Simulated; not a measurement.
Input and output of a zone-centre phonon calculation for TiPt (Pm-3m, 2 atoms in the cell).

Method of the run: LDA (PW92), default PAW files made with PBE (plane waves).

```
TiPt
1.0
    3.19520     0.00000     0.00000
    0.00000     3.19520     0.00000
    0.00000     0.00000     3.19520
Ti Pt
1 1
Direct
  0.50000   0.50000   0.50000
  0.00000   0.00000   0.00000
```

Reference input (self-consistent single point, DFT, LDA (PW92), plane waves, default PAW files made with PBE): basis.ecutwfc = 30.9 Ry; kpoints.mp_grid.grid = 10 10 10; hamiltonian.xc = lda; hamiltonian.pseudopotentials = {kind: paw} (the program's default PAW files); scf.occupations.method = fermi_dirac; scf.occupations.width = 0.0073 Ry. This run's input differs from it in these lines:

Input:
```diff
@@ -10,3 +10,3 @@
 basis:
-  ecutwfc: 30.9 Ry
+  ecutwfc: 46.3 Ry
 kpoints:
@@ -18,6 +18,4 @@
   occupations: { method: fermi_dirac, width: 0.0073 Ry }
-output:
-  forces: true
-  eigenvalues: true
-  stress: true
+phonons:
+  method: dfpt
```

Output (repeated stretches shortened):

```
SCF iter   1: F=—  HF=-14696.822570 eV  |F-HF|=—  |Δ(HF+E_count)|=         —  Δρ=7.85e-3  dr2=1.18e-2  ethr=1.77e-3  ⟨swp⟩=4.3  Hψ=9360  notcnv=0
all-band conjugate gradients solve this SCF's bands
preconditioner: auto → none
SCF iter   2: F=—  HF=-14696.820670 eV  |F-HF|=—  |Δ(HF+E_count)|=   1.90e-3  Δρ=3.75e-3  dr2=2.47e-3  ethr=3.94e-5  ⟨swp⟩=2.5  Hψ=4715  notcnv=0
SCF iter   3: F=—  HF=-14696.820022 eV  |F-HF|=—  |Δ(HF+E_count)|=   6.48e-4  Δρ=3.89e-4  dr2=5.17e-5  ethr=8.23e-6  ⟨swp⟩=2.4  Hψ=3929  notcnv=0
SCF iter   4: F=—  HF=-14696.820018 eV  |F-HF|=—  |Δ(HF+E_count)|=   3.57e-6  Δρ=1.05e-4  dr2=3.46e-6  ethr=1.72e-7  ⟨swp⟩=2.1  Hψ=3380  notcnv=0
SCF iter   5: F=—  HF=-14696.820019 eV  |F-HF|=—  |Δ(HF+E_count)|=   2.34e-7  Δρ=1.40e-5  dr2=6.38e-8  ethr=1.15e-8  ⟨swp⟩=2.0  Hψ=3810  notcnv=0
SCF iter   6: F=—  HF=-14696.820017 eV  |F-HF|=—  |Δ(HF+E_count)|=   1.12e-6  Δρ=1.51e-6  dr2=4.57e-10  ethr=2.13e-10  ⟨swp⟩=2.3  Hψ=4064  notcnv=0
SCF iter   7: F=-14696.820017 eV  HF=-14696.820017 eV  |F-HF|=3.64e-12  |Δ(HF+E_count)|=  1.46e-10  Δρ=1.31e-7  dr2=4.33e-12  ethr=1.00e-12  ⟨swp⟩=3.9  Hψ=11553  notcnv=0
SCF 1 converged in 7 iterations: F = -14696.820017 eV  dr2 = 4.33e-12
DFPT response loops at Γ: preconditioner auto → Kerker (q_TF=auto, 2.690 Å⁻¹) (partly filled bands, converged f_vac=0.000) …
Free energy (F): -14696.820017 eV
Internal energy: -14696.725680 eV  (E = F + TS)
E sigma→0 (E₀):  -14696.772849 eV
Entropy (-TS):   -0.094338 eV (-47.169 meV/atom)
Fermi energy:    17.912367 eV
--- Phonons (Γ-DFPT): 2 representative perturbations + reference, on 126 of 1000 k-points (Σ response iterations 6) ---
  k mesh reduced under 8 symmetry operations, with k and −k counted as one. Each operation leaves every solved perturbation unchanged …
  ASR residual: 1.700e-3 → 0.000e0 eV/Å²; symmetrization residual: 6.160e-6 eV/Å²
  ASR residual per site (eV/Å²): 1.70e-3 1.72e-4
  Γ frequencies (cm⁻¹): 0.00 0.00 0.00 99.07 99.07 99.07
  non-analytic LO–TO correction: not included (Born effective charges unavailable; polar crystals: no LO–TO splitting at Γ)
```

The run converged in 7 iterations. 

Summary of the result:
| Quantity | Value |
|---|---|
| Free energy E − TS (on the zero of these files) | -14696.8200 eV |
| Fermi level (on the code's own zero) | 17.91 eV |
| Zone-centre frequencies (cm⁻¹; negative means imaginary) | 0, 0, 0, 99, 99, 99 |

The starting cell comes from a database of computed structures (which also holds hypothetical and non-ambient phases and stackings), without a prior relaxation at this level. Its lattice was rescaled by up to half a per cent. In LDA this cell is stretched: the reference run gives a pressure of about -14 GPa, so the frequencies aren't those of the LDA equilibrium lattice. This cubic B2 (CsCl-type) structure is TiPt's high-temperature phase; at low temperature the compound is orthorhombic (B19). Real frequencies at the zone centre alone don't show that the cubic cell is stable, since modes elsewhere in the zone aren't tested. Spin polarisation is off.

Cost on one core of a shared machine: roughly 40 s.
